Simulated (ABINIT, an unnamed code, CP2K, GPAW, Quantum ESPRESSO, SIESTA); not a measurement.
**Code comparison for SiRu (Pm-3m, 2 atoms in the cell)**

Self-consistent single point.

```
SiRu
1.0
    2.91612     0.00000     0.00000
    0.00000     2.91612     0.00000
    0.00000     0.00000     2.91612
Si Ru
1 1
Direct
  0.50000   0.50000   0.50000
  0.00000   0.00000   0.00000
```

Shared settings, as the unnamed code writes them: kpoints.mp_grid.grid = 8 8 8; scf.occupations.method = fermi_dirac; scf.occupations.width = 0.0073 Ry. Potentials and cutoffs stand in the table.

```csv
code,model,pressure (GPa),cutoff
unnamed code,"PBEsol, default PAW files made with PBE",-2.19,30.9 Ry
CP2K,"PBEsol, GPW, DZVP-MOLOPT-SR-GTH basis, GTH-PBE potentials (GTH_POTENTIALS)",0.35,grid 500 Ry
Quantum ESPRESSO,"PBEsol, GBRV 1.5 ultrasoft (PBESOL) pseudopotentials",-2.40,40 Ry
GPAW,"PBEsol, GPAW PAW datasets PBEsol (made by gpaw-setup)",-1.02,550 eV
ABINIT,"PBEsol, PAW (JTH v2.0 PBE PAW, files made for PBE)",-1.68,544 eV
SIESTA,"GGA PBEsol, numerical atomic orbitals TZP, PseudoDojo PBEsol standard norm-conserving potentials (rewritten from UPF to PSML)",-3.26,grid 400 Ry
```

On the unnamed code's run: spin polarisation is off.

The spread over the programs that give each value: pressure within 3.61 GPa.

CP2K and SIESTA use small atom-centred bases, whose incompleteness enters pressures, forces and empty levels differently from a plane-wave cutoff. The unnamed code's pressure is given at a fixed set of plane waves, as the other plane-wave codes print theirs; with its correction for the finite basis it is -2.15 GPa. In the pressure, CP2K (by 2.29) and SIESTA (by 1.32) lie more than 1 GPa from the median of the plane-wave programs.

The starting cell comes from a database of computed structures (which also holds hypothetical and non-ambient phases and stackings), without a prior relaxation at this level.

Left out of this page: Elk and FLEUR (not drawn, or without a comparable value).

Keys are those of the unnamed code.
